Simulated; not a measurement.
Take Li2O2 (space group P6_3/mmc, No. 194; a = 3.123 Å, c = 7.565 Å; with O–O pairs, as in a peroxide) as the base.

Perturbation: a hydrostatic pressure of 1.5 GPa.

Levels (PAW): PBEsol (420 eV, scalar-relativistic without spin-orbit coupling); PBEsol+SOC (420 eV, noncollinear with spin-orbit coupling).

The geometry is relaxed with PBEsol.

PBEsol band gap: 2.23 eV
PBEsol electron mass: 0.42 mₑ along c, 2.3 mₑ across (at Γ)

Q: What does PBEsol+SOC give at this geometry for the valence-band top at Γ, band gap and electron mass?

A: The valence-band top at Γ (three highest Kramers pairs, from the VBM) comes out as 0.00, -0.03, -0.28 eV; the band gap stays 2.23 eV; the electron mass stays 0.42 mₑ along c, 2.3 mₑ across (at Γ).

Single points use the geometry relaxed with PBEsol. Differences between runs with and without spin-orbit coupling are approximate. Load acts through the strain it causes; cell and atoms are relaxed under it. Masses are band curvatures over ±0.01 Å⁻¹ around the edge. No phonon test of stability was made.
